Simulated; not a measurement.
zinc blende ZnSe, (111) cell, on its own PBE lattice.

```xyz
6
Lattice="4.0538 0.0000 0.0000 -2.0269 3.5107 0.0000 0.0000 0.0000 9.9292" Properties=species:S:1:pos:R:3 pbc="T T T"
Zn     0.0000     0.0000     0.0000
Se     0.0000     0.0000     2.4823
Zn     0.0000     2.3404     3.3097
Se     0.0000     2.3404     5.7921
Zn     2.0269     1.1702     6.6195
Se     2.0269     1.1702     9.1018
```

Levels used, each named beside its values: PBE (plane waves to 420 eV, PAW); r2SCAN (plane waves to 500 eV, PAW); PBE with spin-orbit coupling (plane waves to 420 eV, PAW); HSE06 (plane waves to 420 eV, PAW); HSE06 with spin-orbit coupling (plane waves to 420 eV, PAW). Geometries and values that name no level are of the first. Values not marked SOC have no spin–orbit coupling; PBE gaps are too small against experiment. Its k-point mesh 9×9×3, Fermi–Dirac width 0.01 eV. HSE06 ran on meshes of its own (6×6×2); its edges and gaps are taken over the mesh and over extra points off it, mostly where PBE has its edges.

All levels ran on one geometry.

| level | mesh | gap (eV) | valence edge over the mean potential (eV) | conduction edge (eV) |
|---|---|---|---|---|
| PBE | 9×9×3 | 1.15 | 1.37 | 2.52 |
| r2SCAN | 9×9×3 | 1.72 | 1.06 | 2.77 |
| HSE06 | 6×6×2 | ? | ? | ? |
| PBE+SOC | 9×9×3 | 1.03 | 1.49 | 2.52 |
| HSE06+SOC | 6×6×2 | ? | ? | ? |

Task: What belongs in the gaps?

Result: 
- HSE06, gap (eV): 2.26
- HSE06, valence edge over the mean potential (eV): 0.73
- HSE06, conduction edge (eV): 2.99
- HSE06+SOC, gap (eV): 2.11
- HSE06+SOC, valence edge over the mean potential (eV): 0.88
- HSE06+SOC, conduction edge (eV): 2.99
